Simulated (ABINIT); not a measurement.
A self-consistent single point of GeO2 (P4_2/mnm, 6 atoms in the cell) with ABINIT.

Level of theory: PBE, norm-conserving pseudopotentials (PseudoDojo nc-sr-05 PBE standard) (plane waves; ABINIT 10.0.3).

The change in words: lattice scaled by 0.98. Reference geometry:
```yaml
crystal:
  lattice:
    - [4.38948, 0.00000, 0.00000]
    - [0.00000, 4.38948, 0.00000]
    - [0.00000, 0.00000, 2.86155]
  atoms:
    - { symbol: Ge, position: [0.50000, 0.50000, 0.50000] }
    - { symbol: Ge, position: [0.00000, 0.00000, 0.00000] }
    - { symbol: O, position: [0.69423, 0.69423, 0.00000] }
    - { symbol: O, position: [0.30577, 0.30577, 0.00000] }
    - { symbol: O, position: [0.80577, 0.19423, 0.50000] }
    - { symbol: O, position: [0.19423, 0.80577, 0.50000] }
```

Reference input (self-consistent single point, DFT, PBE, plane waves, norm-conserving pseudopotentials (PseudoDojo nc-sr-05 PBE standard)): pseudos = [Ge.upf, O.upf]; ecut = 42 Ha; occopt = 3; tsmear = 0.00183747 Ha; ngkpt = 7 7 10; nshiftk = 1; shiftk = 0 0 0; potentials = PseudoDojo nc-sr-05 PBE standard; nband = 34; kptopt = 1; nstep = 60; tolvrs = 1e-11. This run's input differs from it in these lines:

```diff
@@ -5,5 +5,5 @@
 rprim
-         4.3894750000    0.0000000000    0.0000000000
-         0.0000000000    4.3894750000    0.0000000000
-         0.0000000000    0.0000000000    2.8615520000
+         4.3016860000    0.0000000000    0.0000000000
+         0.0000000000    4.3016860000    0.0000000000
+         0.0000000000    0.0000000000    2.8043210000
 natom 6
```

The program printed (abridged):

```
--- !BeginCycle
solver: {iscf: 7, nstep: 60, nline: 4, wfoptalg: 0, }
tolerances: {tolvrs: 1.00E-11, }
...

     iter   Etot(hartree)      deltaE(h)  residm     vres2
 ETOT  1  -243.42918027746    -2.434E+02 6.279E-01 8.025E+02
 ETOT  2  -244.53953719250    -1.110E+00 5.399E-02 6.219E+02
 ETOT  3  -244.79815547110    -2.586E-01 3.618E-02 4.277E+00
 ETOT  4  -244.79950601579    -1.351E-03 1.460E-02 2.745E-01
 ETOT  5  -244.79959219747    -8.618E-05 5.420E-03 1.362E-02
 ETOT  6  -244.79959511591    -2.918E-06 6.756E-03 2.576E-04
 ETOT  7  -244.79959514047    -2.456E-08 2.811E-03 3.661E-06
 ETOT  8  -244.79959514094    -4.739E-10 1.898E-03 5.613E-08
 ETOT  9  -244.79959514095    -6.793E-12 1.235E-03 1.041E-09
 ETOT 10  -244.79959514096    -8.328E-12 1.515E-03 9.389E-12
 At SCF step   10       vres2   =  9.39E-12 < tolvrs=  1.00E-11 =>converged.

 Cartesian components of stress tensor (hartree/bohr^3)
  sigma(1 1)= -1.05775575E-03  sigma(3 2)=  0.00000000E+00
  sigma(2 2)= -1.05775575E-03  sigma(3 1)=  0.00000000E+00
  sigma(3 3)= -1.32790103E-03  sigma(2 1)=  0.00000000E+00

 ----iterations are completed or convergence reached----

 reduced coordinates (array xred) for    6 atoms
       0.500000000000      0.500000000000      0.500000000000
       0.000000000000      0.000000000000      0.000000000000
       0.694230000000      0.694230000000      0.000000000000
       0.305770000000      0.305770000000      0.000000000000
       0.805770000000      0.194230000000      0.500000000000
       0.194230000000      0.805770000000      0.500000000000
 cartesian forces (eV/Angstrom) at end:
   [... lines left out ...]
 Fermi (or HOMO) energy (hartree) =   0.25979   Average Vxc (hartree)=  -0.46761
 Fermi (or HOMO) energy (eV) =   7.06922   Average Vxc (eV)= -12.72429
   [... lines left out ...]
total_energy        : -2.44799595140958E+02
total_energy_eV     : -6.66133575215321E+03
band_energy         : -1.61569825116054E+01
...

-Cartesian components of stress tensor (GPa)         [Pressure=  3.3770E+01 GPa]
- sigma(1 1)= -3.11202433E+01  sigma(3 2)=  0.00000000E+00
- sigma(2 2)= -3.11202433E+01  sigma(3 1)=  0.00000000E+00
- sigma(3 3)= -3.90681904E+01  sigma(2 1)=  0.00000000E+00

 Calculation completed.
```

The run converged in 10 iterations. Against the reference run the free energy rises by 78.6 meV/atom, the pressure goes from 13.76 to 33.77 GPa, the largest force goes from 0.102 to 0.458 eV/Å and the gap on the mesh goes from 1.973 to 2.906 eV.

The starting cell comes from a database of computed structures (which also holds hypothetical and non-ambient phases and stackings), without a prior relaxation at this level. Its lattice was rescaled by a random factor within 2.5 % of one. For this run, on top of that: lattice scaled by 0.98. With a pressure of about 34 GPa the cell is away from its equilibrium volume at this level.

Cost on one core of a shared machine: roughly 4 min.
